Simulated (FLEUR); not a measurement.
Input and output of a self-consistent single point for TlRh3 (P6_3/mmc, 8 atoms in the cell) (FLEUR).

Method: PBEsol, all-electron FLAPW (FLEUR), scalar-relativistic valence with spin-orbit coupling in second variation in FLEUR.

```
CELL_PARAMETERS angstrom
      5.71197     0.00000     0.00000
     -2.85598     4.94671     0.00000
      0.00000     0.00000     4.57129
ATOMIC_POSITIONS crystal
  Tl 0.66667 0.33333 0.25000
  Tl 0.33333 0.66667 0.75000
  Rh 0.32094 0.16047 0.75000
  Rh 0.67906 0.83953 0.25000
  Rh 0.16047 0.32094 0.25000
  Rh 0.83953 0.67906 0.75000
  Rh 0.83953 0.16047 0.75000
  Rh 0.16047 0.83953 0.25000
```

Reference input (self-consistent single point, DFT, PBEsol, all-electron FLAPW (FLEUR), scalar-relativistic valence): Kmax = 4.2 1/bohr; GmaxXC = 14.7 1/bohr; xcFunctional = PBEs; jspins = 1; l_soc = F; mode = hist; fermiSmearingEnergy = 0.00367493 Htr; mesh (inpgen div1-3) = 5 5 5; inpgen gamma flag = false; Gmax = 14.7 1/bohr; numbands = 0; maxIterBroyd = 99. This run's input differs from it in these lines:

```diff
@@ -22,2 +22,3 @@
 &kpt div1=5 div2=5 div3=5 /
+&soc 0.0 0.0 /
 &end /
@@ -35,5 +36,5 @@
       <magnetism jspins="1"/>
-      <soc l_soc="F" theta="0.0" phi="0.0" spav="F"/>
+      <soc l_soc="T" theta="0.0" phi="0.0" spav="F"/>
       <expertModes spex="0" secvar="F"/>
-      <geometryOptimization l_f="T" forcealpha="1.0" forcemix="BFGS" epsdisp="0.00001" epsforce="0.00001"/>
+      <geometryOptimization l_f="F" forcealpha="1.0" forcemix="BFGS" epsdisp="0.00001" epsforce="0.00001"/>
       <ldaU l_linMix="F" mixParam="0.05" spinf="1.0"/>
```

Log, with long lists cut:

```
 Iteration:     1   Distance:      14.05300908 me/bohr^3
 Iteration:     2   Distance:      12.46792145 me/bohr^3
 Iteration:     3   Distance:       5.38146685 me/bohr^3
 Iteration:     4   Distance:       2.37701723 me/bohr^3
 Iteration:     5   Distance:       1.42670827 me/bohr^3
   [... 8 lines left out ...]
 Iteration:    14   Distance:       0.00024193 me/bohr^3
 Iteration:    15   Distance:       0.00011742 me/bohr^3
 Iteration:    16   Distance:       0.00004948 me/bohr^3
 Iteration:    17   Distance:       0.00000454 me/bohr^3
 Run finished successfully
 Stop message:
   all done

[file out, last iteration]
             iter=     17
[...]
          total density-effective poten   -1.1902743292E+05
          total charge density-energy d   -1.5724206069E+03
 Updated energy parameters for spin:           1
[...]
 fermi energy and band-weighting factors:
   [... 41 lines left out ...]

[...]
FERMIE:
          first approx. to ef    (T=0)  :   0.447305 htr   (energy of the highest occ. eigenvalue)
          number of occ. states  (T=0)  :       1734
          first approx. to seigv (T=0)  : -45.763452 htr
          sum of weights of occ. states : 116.016000
          sum of semicore charge        :   0.000000 e
FERHIS:  Fermi-Energy by histogram:
          bandgap                     :   0.001506 htr
   [... lines left out ...]
          charge neutrality (T=0)     :   0.032000    (zero if the highest occ. eigenvalue is "entirely" occupied)
     EF_NEWTON:  Adjust Fermi-Energy by Newton-Method.
 Direct bandgap for spin            1 :    4.7187955368395151E-003  Htr
 ---->    free energy=                    -69264.3268460126 htr
   [... lines left out ...]
[...]
---->    distance of charge densities for spin  1                 it=   17:     0.000005 me/bohr**3
GENERALIZED ANDERSON MIXING: alpha=   0.05000 History-length=16
     ******* it= 17  is completed********
```

The run converged in 17 iterations. 

The starting cell comes from a database of computed structures (which also holds hypothetical and non-ambient phases and stackings), without a prior relaxation at this level. Values depend on the basis (sphere radii, cutoffs, local orbitals), which need not be converged. The log's line on a gap gives a spacing of levels on this mesh, which the program prints for metals too.

These are the values that this program gave, and no reference: the basis lacks p1/2 orbitals, which heavy p elements need under spin-orbit coupling.

Cost on one core of a shared machine: roughly 6 min.
